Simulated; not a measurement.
Cell of (InP)4/(CdS)4 wurtzite (10-10) superlattice on InP (InP held in this type, which need not be the stable form), with its geometry taken from a PBE run:

```xyz
32
Lattice="4.2077 0.0000 0.0000 0.0000 6.9016 0.0000 0.0000 0.0000 29.0394" Properties=species:S:1:pos:R:3 pbc="T T T"
In     0.0000     0.0035     0.0312
P      0.0000     2.5576    -0.0153
In     2.1039     3.3606     1.2100
P      2.1039     5.9573     1.1663
In     2.1039    -0.0659     3.6029
P      2.1039     2.5184     3.6454
In     0.0000     3.3806     4.8529
P      0.0000     5.9675     4.8132
In     0.0000    -0.0702     7.2429
P      0.0000     2.5167     7.2826
In     2.1039     3.3849     8.4929
P      2.1039     5.9691     8.4504
In     2.1039    -0.0902    10.8858
P      2.1039     2.5065    10.9295
In     0.0000     3.4543    12.0646
P      0.0000     6.0084    12.1111
Cd     0.0000     0.0009    14.4973
S      0.0000     2.6345    14.5146
Cd     2.1039     3.5495    15.7238
S      2.1039     6.1179    15.7748
Cd     2.1039     0.0772    18.1831
S      2.1039     2.6623    18.1342
Cd     0.0000     3.5311    19.3380
S      0.0000     6.1131    19.3813
Cd     0.0000     0.0804    21.7973
S      0.0000     2.6623    21.7539
Cd     2.1039     3.5279    22.9522
S      2.1039     6.1131    23.0011
Cd     2.1039     0.0987    25.4115
S      2.1039     2.6672    25.3604
Cd     0.0000     3.4516    26.6379
S      0.0000     6.0853    26.6207
```

The numbers are results of PBE with spin-orbit coupling (plane waves to 420 eV, PAW), not measurements.  Its k-point mesh 6×4×1, Fermi–Dirac width 0.01 eV.

Task: Give the plane-averaged electrostatic potential energy of an electron along the normal (the smooth PAW potential), about its mean over the cell.

Result: (z (Å), V (eV)): (0.000, -4.05); (0.290, -4.27); (0.581, -4.26); (1.016, -4.41); (1.307, -3.64); (1.597, -1.27); (1.888, 2.07); (2.323, 4.79); (2.614, 4.45); (2.904, 2.31); (3.194, -1.00); (3.630, -4.03); (3.920, -4.15); (4.211, -3.97); (4.501, -4.12); (4.937, -3.63); (5.227, -1.39); (5.517, 1.93); (5.808, 4.29); (6.098, 4.82); (6.534, 2.40); (6.824, -0.91); (7.115, -3.40); (7.405, -4.21); (7.841, -3.97); (8.131, -4.11); (8.421, -4.13); (8.712, -2.80); (9.147, 1.83); (9.438, 4.25); (9.728, 4.84); (10.019, 3.77); (10.454, -0.78); (10.745, -3.39); (11.035, -4.37); (11.325, -4.37); (11.616, -4.23); (12.051, -4.16); (12.342, -2.77); (12.632, 0.29); (12.923, 3.54); (13.358, 5.15); (13.649, 4.17); (13.939, 1.77); (14.229, -0.32); (14.665, -1.50); (14.955, -1.78); (15.246, -1.77); (15.536, -1.53); (15.972, -0.54); (16.262, 1.29); (16.552, 3.88); (16.843, 5.32); (17.278, 4.44); (17.569, 1.96); (17.859, -0.21); (18.150, -1.30); (18.440, -1.85); (18.876, -2.07); (19.166, -1.71); (19.456, -1.07); (19.747, 0.31); (20.182, 4.02); (20.473, 5.36); (20.763, 5.10); (21.054, 3.18); (21.489, -0.29); (21.780, -1.34); (22.070, -1.88); (22.360, -2.11); (22.796, -1.68); (23.086, -1.02); (23.377, 0.41); (23.667, 2.90); (23.958, 4.98); (24.393, 5.03); (24.684, 3.01); (24.974, 0.51); (25.264, -0.92); (25.700, -1.63); (25.990, -1.81); (26.281, -1.71); (26.571, -1.36); (27.007, 0.27); (27.297, 2.68); (27.587, 4.71); (27.878, 5.10); (28.313, 2.55); (28.604, -0.91); (28.894, -3.45)
